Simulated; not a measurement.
Functionals compared on a O vacancy (middle of the slab) in a 2x1 cell of the 1x1 (101) surface of tetragonal ZrO2 (a metastable polymorph) (cut with top plane O), in the program (plane waves, PAW). The structure was relaxed with PBE; the other rows are single points on it, each with its references at the same level. Cutoff 420 eV (500 eV for r2SCAN). The points keep PBE's geometry, so the relaxation of a polaron and the settling of charge on one site are left out. HSE06 used the coarser mesh 2x3x1.

Model: 35-atom slab, 7.6 Å thick at the start (thin: gaps and levels are the slab's own), 3x3x1 mesh, Fermi-Dirac 0.01 eV, dipole correction, 6 atoms held, the rest relaxed; start symmetry kept, larger cells not searched; spin-polarised from one start with parallel moments (other orders not tried), no spin-orbit, no U. The starting moment vanished. These notes are the PBE run's. r2SCAN: The program's check for a lower electronic state was not made. HSE06: The program's check for a lower electronic state was not made.

```csv
functional,formation energy (eV),magnetic moment of the cell (μB)
PBE,5.47,0.00
r2SCAN,5.99,0.00
HSE06,5.79,0.00
```

The program is a code for electronic structure.
